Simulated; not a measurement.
**MgB2, response to strain**

Base system: MgB₂ (space group P6/mmm, No. 191; a = 3.0640 Å, c = 3.4977 Å; relaxed with 0.1 eV smearing). Axes: x lies along a and z along c of the hexagonal cell.

Strains are applied to the cell and any free atomic positions relax.

Method: PBEsol, PAW, 420 eV (no spin-orbit coupling).

Notes on the quantities. energy relative to the base: free energy F; pressure: mean of the normal stresses, compression positive.

```csv
change,energy relative to the base,volume per atom,pressure
base,0 meV/atom,9.48 Å³,0.0 GPa
uniaxial strain ε_xx = −3.00 %,+12 meV/atom,9.19 Å³,___
uniaxial strain ε_xx = −2.50 %,+8.2 meV/atom,9.24 Å³,4.7 GPa
uniaxial strain ε_xx = −1.50 %,+2.9 meV/atom,9.34 Å³,2.8 GPa
uniaxial strain ε_xx = −1.00 %,+1.3 meV/atom,9.38 Å³,___
uniaxial strain ε_xx = +0.50 %,+0.3 meV/atom,9.53 Å³,-0.9 GPa
uniaxial strain ε_xx = +1.00 %,+1.3 meV/atom,9.57 Å³,-1.7 GPa
uniaxial strain ε_xx = +2.00 %,___,9.67 Å³,-3.3 GPa
uniaxial strain ε_xx = +2.50 %,+7.8 meV/atom,9.72 Å³,-4.1 GPa
uniaxial strain ε_xx = +3.00 %,___,9.76 Å³,-4.9 GPa
```

**Question.** Some entries are withheld; estimate them.

**Answer.** 
- uniaxial strain ε_xx = −3.00 %, pressure: 5.7 GPa
- uniaxial strain ε_xx = −1.00 %, pressure: 1.8 GPa
- uniaxial strain ε_xx = +2.00 %, energy relative to the base: +5.0 meV/atom
- uniaxial strain ε_xx = +3.00 %, energy relative to the base: +11 meV/atom

No phonon test of stability was made. All final runs are without spin polarisation.
